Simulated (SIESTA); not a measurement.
A working SIESTA input for a (111) slab of GaN (cut from a parent of space group no. 216; 16 atoms in the cell) (DFT, GGA PBE, numerical atomic orbitals DZP, PseudoDojo PBE standard norm-conserving potentials (rewritten from UPF to PSML)):

```
# files in the folder: Ga.psml N.psml (PseudoDojo PBE standard)
SystemName  GaN
SystemLabel gan

NumberOfAtoms                16
NumberOfSpecies              2
%block ChemicalSpeciesLabel
  1 31 Ga
  2 7 N
%endblock ChemicalSpeciesLabel
LatticeConstant              6.338805 Ang
%block LatticeVectors
     1.000000000    0.000000000    0.000000000
     0.499999921    0.866025221    0.000000000
     0.000000000    0.000000000    2.295969035
%endblock LatticeVectors
AtomicCoordinatesFormat      Ang
%block AtomicCoordinatesAndAtomicSpecies
     4.655246870    0.514542417    4.999996403  1
     3.070545370    3.259324917    4.999996403  1
     6.239947870    3.259324917    4.999996403  1
     1.485844370    0.514542417    4.999996403  1
     4.655240198    4.174248757    7.602197964  1
     6.239941698    1.429466257    7.602197964  1
     3.070539198    1.429466257    7.602197964  1
     7.824642698    4.174248757    7.602197964  1
     4.655246870    0.514542417    6.951603912  2
     3.070545370    3.259324917    6.951603912  2
     6.239947870    3.259324917    6.951603912  2
     1.485844370    0.514542417    6.951603912  2
     4.655240198    4.174248757    9.553703596  2
     6.239941698    1.429466257    9.553703596  2
     3.070539198    1.429466257    9.553703596  2
     7.824642698    4.174248757    9.553703596  2
%endblock AtomicCoordinatesAndAtomicSpecies

XC.functional                GGA
XC.authors                   PBE
PAO.BasisSize                DZP
PAO.EnergyShift              0.01 Ry
MeshCutoff                   350 Ry
%block kgrid.MonkhorstPack
    3   0   0  0.0
    0   3   0  0.0
    0   0   1  0.0
%endblock kgrid.MonkhorstPack
OccupationFunction           MP
OccupationMPOrder            0
ElectronicTemperature        3156.43 K

MaxSCFIterations             150
SCF.Mixer.Method             Pulay
SCF.Mixer.Weight             0.1
SCF.Mixer.History            6
SCF.DM.Tolerance             1.0E-05
Diag.ParallelOverK           true
WriteForces                  true
```

The run converged in 20 iterations: free energy E − TS -18877.8514 eV; Fermi level (on the code's own zero) -5.71 eV; pressure averaged over the cell with its vacuum -0.49 GPa; largest force (vector length) 1.376 eV/Å. Each of these slips is then made, one at a time:

(1)
```diff
-# files in the folder: Ga.psml N.psml (PseudoDojo PBE standard)
+# files in the folder: Ga.psml N.psml (PseudoDojo LDA standard)
```

(2)
```diff
-MeshCutoff                   350 Ry
+MeshCutoff                   50 Ry
```

(3)
```diff
-SCF.DM.Tolerance             1.0E-05
+SCF.DM.Tolerance             1.0E-01
+SCF.H.Tolerance              1.0 eV
```

Question: Predict the outcome of each change.

Answer: 
(1) Potentials made for another functional. The run converged in 23 iterations, and against the sound input the largest force moves little (1.376 to 1.384 eV/Å). The full log also holds: “xc_check: WARNING: Pseudopotential generated with LDA PW92 functional”.

(2) A basis or grid far too coarse for these potentials. The run converged in 24 iterations without an error; against the sound input the free energy drops by 600 meV/atom and the largest force goes from 1.376 to 2.085 eV/Å.

(3) A convergence threshold that is too loose. The run converged in 6 iterations without an error; against the sound input the free energy rises by 4.5 meV/atom and the largest force goes from 1.376 to 1.345 eV/Å.

The starting cell comes from a database of computed structures (which also holds hypothetical and non-ambient phases and stackings), without a prior relaxation at this level. The slab is cut from that crystal, and its faces are unrelaxed. Its lattice was rescaled in the plane by a random factor within 2.5 % of one. Spin polarisation is off, though cut faces can carry moments; the slab shows no gap. The two faces of this cut differ, and no dipole correction was used. Values carry the incompleteness of an atom-centred basis. In the base run, forces exceed 1 eV/Å.

Left out of this page: 4 runs of the series outside the window shown, repeating another row's setting, or not comparable.
